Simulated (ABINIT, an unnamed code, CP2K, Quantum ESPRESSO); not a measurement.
# Code comparison for Be₂C (Fm-3m, 3 atoms in the cell)

Zone-centre phonon calculation.

```xyz
3
Lattice="0.0000 2.1700 2.1700 2.1700 0.0000 2.1700 2.1700 2.1700 0.0000" Properties=species:S:1:pos:R:3 pbc="T T T"
Be     1.0850     1.0850     1.0850
Be     3.2550     3.2550     3.2550
C      0.0000     0.0000     0.0000
```

Shared settings, as the unnamed code writes them: kpoints.mp_grid.grid = 7 7 7; scf.occupations.method = fermi_dirac; scf.occupations.width = 0.05 eV. Potentials and cutoffs stand in the table.

| code | model | highest zone-centre frequency, without LO-TO term (cm⁻¹) | cutoff |
|---|---|---|---|
| Quantum ESPRESSO | LDA (PZ), GBRV 1.5 ultrasoft (LDA) pseudopotentials | 682 | 40 Ry |
| ABINIT | LDA (PW92), norm-conserving pseudopotentials (PseudoDojo nc-sr-04 LDA standard) | 682 | 44 Ha |
| CP2K | LDA (Pade form), GPW, DZVP-MOLOPT-SR-GTH basis, GTH-PADE potentials (GTH_POTENTIALS) | 696 | grid 600 Ry |
| unnamed code | LDA (PW92), default PAW files made with PBE | 680 | default |

The spread over the programs that give each value: highest zone-centre frequency, without LO-TO term within 16.0 cm⁻¹.

CP2K uses small atom-centred bases, whose incompleteness enters pressures, forces and empty levels differently from a plane-wave cutoff. The same LDA comes in different parametrisations, which differ slightly.

The starting cell has typed, rounded lattice constants, without a prior relaxation at this level.

Keys are those of the unnamed code.
